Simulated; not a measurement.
HgSe, thickness series

Consider HgSe in the zinc blende structure (space group F-43m, No. 216; a = 6.260 Å). Axes: x, y, z lie along the cube axes.

Free-standing slabs (2 atom(s) a layer) normal to [110] with 15 Å of vacuum; in-plane cell held at bulk, atoms relaxed within the starting symmetry, which keeps the single layer flat.

All numbers come from PBE, PAW, 420 eV (scalar-relativistic without spin-orbit coupling).

Computed cases, in order: 1 layer; 2 layers; 3 layers; 4 layers; 5 layers; 6 layers; 7 layers.

Question: Between which two neighbouring cases does the gap turn between direct and indirect?

Answer: Between 1 layer (1.45 eV, indirect, U → Γ) and 2 layers (1.11 eV, direct at Γ). The whole series: 1 layer: 1.45 eV, indirect, U → Γ; 2 layers: 1.11 eV, direct at Γ; 3 layers: 0.67 eV, direct at Γ; 4 layers: 0.59 eV, direct at Γ; 5 layers: 0.32 eV, direct at Γ; 6 layers: 0.27 eV, direct at Γ; 7 layers: 0.14 eV, direct at Γ.

Spin-orbit coupling, missing from the scalar runs, can matter with Hg. No phonon test of stability was made. All final runs are without spin polarisation. Bulk HgSe is a zero-gap semimetal, and PBE gives it no gap either; the gaps that open in thin slabs are likely too small in PBE. k-point labels follow each cell's own Brillouin zone.
